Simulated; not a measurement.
## MgI2, response to strain

Consider MgI2 in the CdI2 type structure (space group P-3m1, No. 164; a = 4.060 Å, c = 6.580 Å; layered, stacked along the Cartesian z axis). Axes: x lies along a and z along c of the hexagonal cell.

Strains are applied to the cell and any free atomic positions relax; under biaxial strain the out-of-plane vector relaxes too.

Computed with Kohn–Sham DFT with the PBEsol-D3(BJ) functional, run with PAW and 420 eV plane waves, no spin-orbit coupling.

Notes on the quantities. pressure: mean of the normal stresses, compression positive.

| change | out-of-plane strain | band gap | smallest direct gap | pressure | width of the top valence band |
|---|---|---|---|---|---|
| base | – | 3.34 eV | 3.69 eV | 0.00 GPa | 1.70 eV |
| biaxial strain −3.00 %, plane normal [001], relaxed out of plane | +1.76 % | 3.29 eV | 3.86 eV | 1.45 GPa | 1.89 eV |
| biaxial strain −2.00 %, plane normal [001], relaxed out of plane | +1.19 % | 3.36 eV | 3.86 eV | 0.92 GPa | 1.77 eV |
| biaxial strain −1.00 %, plane normal [001], relaxed out of plane | +0.60 % | 3.41 eV | 3.84 eV | 0.44 GPa | 1.67 eV |
| biaxial strain −0.50 %, plane normal [001], relaxed out of plane | +0.29 % | 3.37 eV | 3.76 eV | 0.22 GPa | 1.69 eV |
| biaxial strain +1.00 %, plane normal [001], relaxed out of plane | -0.62 % | 3.26 eV | 3.53 eV | -0.40 GPa | 1.72 eV |
| biaxial strain +1.50 %, plane normal [001], relaxed out of plane | -0.93 % | 3.22 eV | 3.45 eV | -0.59 GPa | 1.73 eV |
| biaxial strain +2.00 %, plane normal [001], relaxed out of plane | -1.26 % | 3.19 eV | 3.38 eV | -0.77 GPa | 1.74 eV |
| biaxial strain +2.50 %, plane normal [001], relaxed out of plane | -1.61 % | 3.15 eV | 3.30 eV | -0.93 GPa | 1.75 eV |
| biaxial strain +3.00 %, plane normal [001], relaxed out of plane | -1.95 % | 3.11 eV | 3.22 eV | -1.09 GPa | 1.76 eV |

With I present, leaving out spin-orbit coupling can change the band edges. Whether these cells are dynamically stable was not tested.
